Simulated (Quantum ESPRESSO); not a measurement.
# Input and output of a self-consistent single point for SiS2 (C2, 6 atoms in the cell) (Quantum ESPRESSO)

Method: PBE, PseudoDojo standard norm-conserving (PBE) pseudopotentials (plane waves; Quantum ESPRESSO).

Input:

```fortran
&CONTROL
   calculation = 'scf',
   prefix = 'scf',
   outdir = './tmp/',
   pseudo_dir = './',
   tprnfor = .true.,
   tstress = .true.,
/
&SYSTEM
   ibrav = 0,
   nat = 6,
   ntyp = 2,
   ecutwfc = 60,
   occupations = 'smearing',
   smearing = 'fd',
   degauss = 0.000734986,
/
&ELECTRONS
   conv_thr = 1.0d-10,
/
ATOMIC_SPECIES
Si    28.0850  Si.upf
S     32.0600  S.upf
CELL_PARAMETERS {angstrom}
  -2.860317000     4.885898000     2.760483000
   2.860317000    -4.885898000     2.760483000
   2.860317000     4.885898000    -2.760483000
ATOMIC_POSITIONS {angstrom}
Si    0.000000000    0.000000000    4.190722368
Si    0.000000000    0.000000000    1.380241500
S     1.707952487    3.759698511    2.760483000
S     1.152364513    1.126199489    0.000000000
S     1.707952487    6.012097489    0.000000000
S     1.152364513   -1.126199489    2.760483000
K_POINTS {automatic}
3 3 3  0 0 0
```

The program printed (abridged):

```
     Message from routine setup:
     using ibrav=0 with symmetry is DISCOURAGED, use correct ibrav instead
     G-vector sticks info
     --------------------
     sticks:   dense  smooth     PW     G-vecs:    dense   smooth      PW
     Sum        2133    2133    595                65411    65411    9715

     bravais-lattice index     =            0
     lattice parameter (alat)  =      11.9028  a.u.
     unit-cell volume          =    1041.3584 (a.u.)^3
     number of atoms/cell      =            6
     number of atomic types    =            2
     number of electrons       =        32.00
     number of Kohn-Sham states=           20
     kinetic-energy cutoff     =      60.0000  Ry
     charge density cutoff     =     240.0000  Ry
     scf convergence threshold =      1.0E-10
     mixing beta               =       0.7000
     number of iterations used =            8  plain     mixing
     Exchange-correlation= PBE
                           (   1   4   3   4   0   0   0)

     crystal axes: (cart. coord. in units of alat)
               a(1) = (  -0.454112   0.775699   0.438262 )
               a(2) = (   0.454112  -0.775699   0.438262 )
               a(3) = (   0.454112   0.775699  -0.438262 )

     reciprocal axes: (cart. coord. in units 2 pi/alat)
               b(1) = (  0.000000  0.644580  1.140870 )
               b(2) = (  1.101050  0.000000  1.140870 )
               b(3) = (  1.101050  0.644580  0.000000 )

     ./Si.upf
     Pseudo is Norm-conserving + core correction, Zval =  4.0
     Using radial grid of 1510 points,  6 beta functions with:

     ./S.upf
     Pseudo is Norm-conserving + core correction, Zval =  6.0
     Using radial grid of 1148 points,  6 beta functions with:

     atomic species   valence    mass     pseudopotential
     Si                4.00    28.08500     Si( 1.00)
     S                 6.00    32.06000     S ( 1.00)

      2 Sym. Ops. (no inversion) found

   Cartesian axes

     site n.     atom                  positions (alat units)
         1        Si     tau(   1) = (   0.0000000   0.0000000   0.6653308  )
         2        Si     tau(   2) = (   0.0000000   0.0000000   0.2191310  )
         3        S      tau(   3) = (   0.2711593   0.5969003   0.4382620  )
         4        S      tau(   4) = (   0.1829526   0.1787986   0.0000000  )
         5        S      tau(   5) = (   0.2711593   0.9544975   0.0000000  )
         6        S      tau(   6) = (   0.1829526  -0.1787986   0.4382620  )

     number of k points=    10  Fermi-Dirac smearing, width (Ry)=  0.0007
                       cart. coord. in units 2pi/alat
        k(    1) = (   0.0000000   0.0000000   0.0000000), wk =   0.0740741
        k(    2) = (   0.3670167   0.2148600   0.0000000), wk =   0.1481481
        k(    3) = (   0.3670167   0.0000000   0.3802900), wk =   0.2962963
   [... 7 lines left out ...]

     Dense  grid:    65411 G-vectors     FFT dimensions: (  60,  60,  60)

     Initial potential from superposition of free atoms

     starting charge      31.9986, renormalised to      32.0000

     Self-consistent Calculation

     iteration #  1     ecut=    60.00 Ry     beta= 0.70
     Davidson diagonalization with overlap
     ethr =  1.00E-02,  avg # of iterations =  4.9

     Threshold (ethr) on eigenvalues was too large:
     Diagonalizing with lowered threshold

     Davidson diagonalization with overlap
     ethr =  6.57E-04,  avg # of iterations =  3.1

     total energy              =    -105.19510946 Ry
     estimated scf accuracy    <       0.23023874 Ry

     iteration #  2     ecut=    60.00 Ry     beta= 0.70
     Davidson diagonalization with overlap
     ethr =  7.19E-04,  avg # of iterations =  2.0

     total energy              =    -105.23823279 Ry
     estimated scf accuracy    <       0.01660341 Ry

     iteration #  3     ecut=    60.00 Ry     beta= 0.70
     Davidson diagonalization with overlap
     ethr =  5.19E-05,  avg # of iterations =  6.7

     total energy              =    -105.24074968 Ry
     estimated scf accuracy    <       0.00122500 Ry

   [... 7 blocks of this kind left out ...]

     iteration # 11     ecut=    60.00 Ry     beta= 0.70
     Davidson diagonalization with overlap
     ethr =  4.07E-12,  avg # of iterations =  2.0

     total energy              =    -105.24105339 Ry
     estimated scf accuracy    <          1.9E-10 Ry

     iteration # 12     ecut=    60.00 Ry     beta= 0.70
     Davidson diagonalization with overlap
     ethr =  6.06E-13,  avg # of iterations =  2.0

     End of self-consistent calculation

          k = 0.0000 0.0000 0.0000 (  8199 PWs)   bands (ev):

   -12.1859 -10.0454  -9.5555  -9.2650  -5.0962  -3.3712  -2.2512  -1.4575
    -1.2473  -0.3184  -0.2246   0.6146   0.8534   1.6080   1.7572   2.1142
     6.2303   6.5855   6.6583   8.0017

          k = 0.3670 0.2149 0.0000 (  8161 PWs)   bands (ev):

   -12.1112 -10.0529  -9.6963  -9.3040  -5.1146  -3.0628  -2.2725  -1.3385
    -1.2339  -0.4411   0.0682   0.6204   0.6973   1.0055   1.6452   2.4248
     6.6614   7.0052   7.2504   7.3924

   [... 8 blocks of this kind left out ...]

     the Fermi energy is     3.0048 ev

!    total energy              =    -105.24105339 Ry
     estimated scf accuracy    <          1.4E-11 Ry
     smearing contrib. (-TS)   =       0.00000000 Ry
     internal energy E=F+TS    =    -105.24105339 Ry

     The total energy is F=E-TS. E is the sum of the following terms:
     one-electron contribution =     -21.05298453 Ry
     hartree contribution      =      22.50049178 Ry
     xc contribution           =     -31.50336506 Ry
     ewald contribution        =     -75.18519558 Ry

     convergence has been achieved in  12 iterations

     Forces acting on atoms (cartesian axes, Ry/au):

     atom    1 type  1   force =     0.00000000    0.00000000   -0.04966150
     atom    2 type  1   force =     0.00000000    0.00000000    0.01653713
     atom    3 type  2   force =    -0.02428934   -0.02314218    0.00884446
     atom    4 type  2   force =     0.02428934    0.02314218    0.00884446
     atom    5 type  2   force =    -0.00964336    0.00967093    0.00771773
     atom    6 type  2   force =     0.00964336   -0.00967093    0.00771773

     Total force =     0.075096     Total SCF correction =     0.000003

          total   stress  (Ry/bohr**3)                   (kbar)     P=       31.32
   0.00019912   0.00005930   0.00000000           29.29        8.72        0.00
   0.00005930   0.00019854   0.00000000            8.72       29.21        0.00
   0.00000000   0.00000000   0.00024107            0.00        0.00       35.46

   JOB DONE.
```

The run converged in 12 iterations.

The starting cell comes from a database of computed structures (which also holds hypothetical and non-ambient phases and stackings), without a prior relaxation at this level. Its lattice was rescaled by up to half a per cent. One atom was moved a little off its site on purpose. With a pressure of about 3 GPa the cell is away from its equilibrium volume at this level. Forces in this geometry exceed 1 eV/Å.

Cost on one core of a shared machine: roughly 40 s.
